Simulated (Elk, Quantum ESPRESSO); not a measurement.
Equation of state of fcc Sr (space group 225): energy against volume (Elk, LDA)

```yaml
crystal:
  lattice:
    - [0.00000, 2.81863, 2.81863]
    - [2.81863, 0.00000, 2.81863]
    - [2.81863, 2.81863, 0.00000]
  atoms:
    - { symbol: Sr, position: [0.00000, 0.00000, 0.00000] }
```

Computed with LDA (PW92), all-electron FP-LAPW, Elk's shipped species files, APW+lo basis with extra local orbitals in Elk. Settings: rgkmax = 8.55; swidth = 0.00183747 Ha; ngridk = 26 26 26; gmaxvr = 16 1/bohr; nxlo = 2; lorbcnd = true; lmaxi = 3; maxscl = 100; sphere radii = {Sr: 2.6} bohr. The cell above is the first row's. The rows scale it uniformly. In all rows the k mesh is held. E is the free energy at the stated smearing, counted from the lowest row.

| V (Å^3/atom) | E (meV/atom) |
|---|---|
| 44.7864 | ? |
| 45.7600 | 8.44 |
| 46.7336 | 3.68 |
| 47.7072 | 0.91 |
| 48.6809 | 0.00 |
| 49.6545 | 0.78 |
| 50.6281 | 3.12 |
| 51.6017 | 6.85 |
| 52.5753 | 11.89 |

### Question
Using the third-order Birch-Murnaghan form, a cubic in V^(-2/3), estimate the missing E at V = 44.7864 from the other rows, showing the fit.

### Answer
With u = V^(-2/3) - 0.0746, the rows have u = 0.0035645, 0.0024751, 0.0014228, 0.0004057, -0.0005780, -0.0015300, -0.0024521, -0.0033455. Least squares gives E = 0.127 - 645.9·u + 847226·u² - 3214582·u³. Residuals (row less fit): -0.004, 0.010, -0.004, -0.004, -0.004, 0.010, -0.002, -0.001; standard error 0.008 (degrees of freedom: 4). Its minimum lies at u = 0.0003820, so V0 = (0.0749820)^(-3/2) = 48.70. There d²E/du² = 1687000 and d³E/du³ = -1.929e7, so B0 = (4/9) × 48.70^(-7/3) × 1687000 × 0.160218 = 13.9 GPa (the last factor turns the table's units into GPa), and B0' = 4 + (2/3) × 0.0749820 × (-1.929e7)/1687000 = 3.4. At the withheld row, u = 0.0046932, so E = 0.127 - 645.9 × 0.0046932 + 847226 × 0.0046932² - 3214582 × 0.0046932³ = 15.424 meV/atom. The calculation gives 15.40 meV/atom, 0.024 meV/atom below the prediction (0.2 % of the range of E in the table). The row lies outside the fitted rows, so this is an extrapolation. From the scatter of the fitted rows alone, a prediction at this place has a standard error of 0.024 meV/atom, so the miss is 1.0 times that.

Carrying the step between the two nearest rows on in a straight line would have given 13.20, off by 2.20; series whose last step already gives the withheld value aren't shown. The reference cell has the volume at which an earlier scan in this program and functional put its minimum by a fit (its basis settings may differ). A plane-wave scan with LDA in the PZ parametrisation (Quantum ESPRESSO, GBRV) gives V0 = 48.56 Å^3/atom and B0 = 14.0 GPa; a Birch-Murnaghan fit to all rows here lies 0.3 % from it in V0 and -1 % in B0; the two differ in basis, potentials and LDA parametrisation, and may differ in mesh. Values depend on the basis (sphere radii, cutoffs, local orbitals), which need not be converged. Sphere radii are the same in all rows. Cutoffs and mesh are single choices, not tested for convergence of this quantity. Series with a scatter that would blur these digits, or in which a gap closes, are not shown. Nor are scans whose minimum lies at an end fitted in this form.
